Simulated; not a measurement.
Consider the energy of configuration A over configuration B. The value is E(A) − E(B).

Cell A: a sheet of composition MgB2H laid out as a (0001) plane of MgB2 (P6/mmm), 4 atoms, hexagonal cell of 3.08 Å (8.2 Å²), symmetry P6mm, 3.4 Å thick under 16 Å of vacuum, in-plane vectors held at the crystal's; planes from bottom to top: B2 | Mg | H, its two faces unlike (dipole correction applied); added, foreign or displaced atoms, above the top plane: H bound to 1 Mg at 1.75 Å; a model cell; spin state with PBE: net moment 0.2 μB a cell, k-point mesh 11×11×1.
```yaml
crystal:
  lattice:
    - [3.07746, 0.00000, 0.00000]
    - [-1.53873, 2.66516, 0.00000]
    - [0.00000, 0.00000, 19.44866]
  atoms:
    - { symbol: B, position: [0.33333, 0.66667, 0.41220] }
    - { symbol: B, position: [0.66667, 0.33333, 0.41220] }
    - { symbol: Mg, position: [0.00000, 0.00000, 0.49824] }
    - { symbol: H, position: [0.00000, 0.00000, 0.58844] }
```

Cell B: a sheet of composition MgB2H laid out as a (0001) plane of MgB2 (P6/mmm), 4 atoms, hexagonal cell of 3.08 Å (8.2 Å²), symmetry P3m1, 2.8 Å thick under 15 Å of vacuum, in-plane vectors held at the crystal's; planes from bottom to top: B2 | Mg | H, its two faces unlike (dipole correction applied); added, foreign or displaced atoms, above the top plane: H bound to 3 Mg at 2.05 Å; a model cell; spin state with PBE: no moments, k-point mesh 11×11×1.
```yaml
crystal:
  lattice:
    - [3.07746, 0.00000, 0.00000]
    - [-1.53873, 2.66516, 0.00000]
    - [0.00000, 0.00000, 18.24912]
  atoms:
    - { symbol: B, position: [0.33333, 0.66667, 0.42956] }
    - { symbol: B, position: [0.66667, 0.33333, 0.43088] }
    - { symbol: Mg, position: [0.00000, 0.00000, 0.52734] }
    - { symbol: H, position: [0.33333, 0.66667, 0.58319] }
```

All numbers come from an electronic-structure code, plane waves with PAW, the program's default PAW set, cutoff 420 eV, 500 eV for r2SCAN. The structures are at rest with PBE, within the held lattices; other levels are single points on them. Neutral cells; Fermi-Dirac smearing of at most 0.05 eV in the solids, energies taken to zero width. The lattices are those relaxed with PBE or held as stated, so at other levels the solids can be strained, which adds to the spread. A dispersion term (D3(BJ), or D4 for r2SCAN) was computed beside these levels and is taken off wherever the name lacks it. No zero-point or thermal terms. Spin states are those reached from the starting moments, not proven ground states. No correction for cell size. The state moves with the level: A has a net moment of 0.4 μB with r2SCAN and 0.2 μB with PBE. Cell A has symmetry P6mm and got no random move, so less symmetric positions, which may lie lower, weren't tried. Cell B has symmetry P3m1 and got no random move, so less symmetric positions, which may lie lower, weren't tried.

**Question.** Estimate the value that PBE returns for this input.

**Answer.** 0.95 eV for A less B, so B lies lower.

**Question.** What do the other levels give, and how wide is the spread?

**Answer.** 
```tsv
Level	value (eV)	less PBE
r2SCAN	1.05	0.10
```

The levels span 0.10 eV, from PBE (0.95) to r2SCAN (1.05).
